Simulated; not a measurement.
Worked example: self-consistent single point of grey tin (α-Sn, diamond structure, lowered to R-3m by moving one atom; 2 atoms in the cell) in the unnamed code.

Method: PBE (plane waves, PAW; the unnamed code).

```xyz
2
Lattice="0.0000 3.2542 3.2542 3.2542 0.0000 3.2542 3.2542 3.2542 0.0000" Properties=species:S:1:pos:R:3 pbc="T T T"
Sn     0.0289     0.0289     0.0289
Sn     1.6271     1.6271     1.6271
```

Reference input (self-consistent single point, DFT, PBE, plane waves, default PAW files): basis.ecutwfc = 420 eV; kpoints.mp_grid.grid = 7 7 7; hamiltonian.xc = pbe; hamiltonian.pseudopotentials = {kind: paw} (the program's default PAW files); scf.occupations.method = fermi_dirac; scf.occupations.width = 0.02 eV. This run's input differs from it in these lines:

Unnamed-code input:
```diff
@@ -11,3 +11,3 @@
 kpoints:
-  mp_grid: { grid: [7, 7, 7] }
+  mp_grid: { grid: [5, 5, 5] }
 hamiltonian:
@@ -16,3 +16,3 @@
 scf:
-  occupations: { method: fermi_dirac, width: 0.02 }
+  occupations: { method: fermi_dirac, width: 0.3 }
 output:
```

Output, abridged:

```
SCF iter   1: F=—  HF=-12048.369969 eV  |F-HF|=—  |Δ(HF+E_count)|=         —  Δρ=8.73e-4  dr2=7.75e-4  ethr=1.77e-3  ⟨swp⟩=5.7  Hψ=1875  notcnv=0
all-band conjugate gradients solve this SCF's bands
preconditioner: auto → Kerker (q_TF=auto, 2.348 Å⁻¹)
SCF iter   2: F=—  HF=-12048.369050 eV  |F-HF|=—  |Δ(HF+E_count)|=   9.19e-4  Δρ=7.59e-4  dr2=6.12e-4  ethr=2.77e-6  ⟨swp⟩=2.1  Hψ=816  notcnv=0
SCF iter   3: F=—  HF=-12048.369164 eV  |F-HF|=—  |Δ(HF+E_count)|=   1.14e-4  Δρ=4.20e-4  dr2=2.81e-4  ethr=2.19e-6  ⟨swp⟩=2.0  Hψ=443  notcnv=0
SCF iter   4: F=—  HF=-12048.369340 eV  |F-HF|=—  |Δ(HF+E_count)|=   1.76e-4  Δρ=2.75e-4  dr2=3.82e-5  ethr=1.00e-6  ⟨swp⟩=3.0  Hψ=723  notcnv=0
SCF iter   5: F=—  HF=-12048.369356 eV  |F-HF|=—  |Δ(HF+E_count)|=   1.66e-5  Δρ=5.80e-5  dr2=2.45e-6  ethr=1.36e-7  ⟨swp⟩=2.0  Hψ=655  notcnv=0
SCF iter   6: F=-12048.369359 eV  HF=-12048.369359 eV  |F-HF|=1.34e-7  |Δ(HF+E_count)|=   2.77e-6  Δρ=1.17e-5  dr2=8.29e-8  ethr=3.57e-10  ⟨swp⟩=5.5  Hψ=2064  notcnv=0
SCF 1 converged in 6 iterations: F = -12048.369359 eV  dr2 = 8.29e-8
Free energy (F): -12048.369359 eV
Internal energy: -12048.199430 eV  (E = F + TS)
E sigma→0 (E₀):  -12048.284395 eV
Entropy (-TS):   -0.169929 eV (-84.964 meV/atom)
Fermi energy:    7.675024 eV
--- Forces (eV/Å), atoms counted from 1 ---
  atom   1  Sn    -0.22576295    -0.22576295    -0.22576295
  atom   2  Sn     0.22576295     0.22576295     0.22576295
--- Stress (GPa, compression-positive) ---
        3.473921       0.710816       0.710816
        0.710816       3.473921       0.710816
        0.710816       0.710816       3.473921
  P = ⅓ Tr σ = 3.4739 GPa (34.739 kbar)
  The stress holds the Pulay correction. Without it, at fixed plane waves, as pw.x and ABINIT print it: P = 3.4458 GPa
```

The run converged in 6 iterations. Against the reference run the free energy falls by 5.2 meV/atom, the pressure goes from 2.85 to 3.47 GPa and the largest force goes from 0.424 to 0.391 eV/Å.

The starting cell has typed, rounded lattice constants, without a prior relaxation at this level. Its lattice was rescaled by up to half a per cent. One atom was moved a little off its site on purpose. With a pressure of about 3 GPa the cell is away from its equilibrium volume at this level. The unnamed code's pressure includes its estimate of the finite-basis (Pulay) stress.
